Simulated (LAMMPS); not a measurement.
Pressure dependence of Si (diamond structure) at 1010 K, from the crystal.

Model: classical MD, pair style meam/spline, file Si_1.meam.spline (LAMMPS).

| P (GPa) | state | volume | coordination number |
|---|---|---|---|
| 0 | crystal; no diffusion seen in 30 ps | 19.464 ± 0.004 Å³/atom | 4.00 (counted to 2.98 Å) |
| 2 | crystal; no diffusion seen in 30 ps | 18.891 ± 0.003 Å³/atom | 4.00 (counted to 2.90 Å) |
| 5 | crystal; no diffusion seen in 30 ps | 18.172 ± 0.003 Å³/atom | 4.00 (counted to 2.86 Å) |

Caution (rows 2; 5): a run this short can hold a crystal over, or a liquid under, the potential's own melting point, which these runs don't give.

Estimate the isothermal bulk modulus at zero pressure. A parabola P(ln V) through the three points gives −dP/d ln V = 62 GPa at zero pressure.

States go by the mean squared displacement: a species diffuses where it passes 1.5 Å², still rises and gives D over 1e-6 cm²/s; a crystal has left its structure where atoms lie 0.35 Å off their sites on average or a cubic box changes its shape by 3 %, or the axial ratios of another lie 8 % off the starting cell's, which the potential's own relaxation can also do.

The ± values are statistical; the model's systematic error is not in them.
